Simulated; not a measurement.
```
CELL_PARAMETERS angstrom
      0.00000     1.80285     1.80285
      1.80285     0.00000     1.80285
      1.80285     1.80285     0.00000
ATOMIC_POSITIONS crystal
  N  0.25000 0.25000 0.25000
  B  0.00000 0.00000 0.00000
```

The cell is fixed at its relaxed static size. Melting and transitions to other phases are not modelled. An odd repeat of the supercell leaves out some zone-boundary points, where instabilities often lie.

Q: Estimate each atom's mean-square displacement (sum over three axes) at 600 K from path-integral sampling on the energy surface fitted in the stochastic self-consistent harmonic approximation in a 3×3×3 supercell, PBEsol.

A: N1 0.0072 Å², B2 0.0084 Å². Waves longer than the supercell are missing, so the values are low for an infinite crystal. Over all wave vectors of the supercell the softest harmonic mode is 421 cm⁻¹ at q = (0.00, 0.00, 0.33); the softest of the Hessian is 417 cm⁻¹ at q = (0.00, 0.00, 0.33) at 300 K (error under 1; the run's verdict: stable), 416 cm⁻¹ at q = (0.00, 0.00, 0.33) at 600 K (error under 1; the run's verdict: stable).

The PAW data sets were generated under PBE and serve the other functionals too.
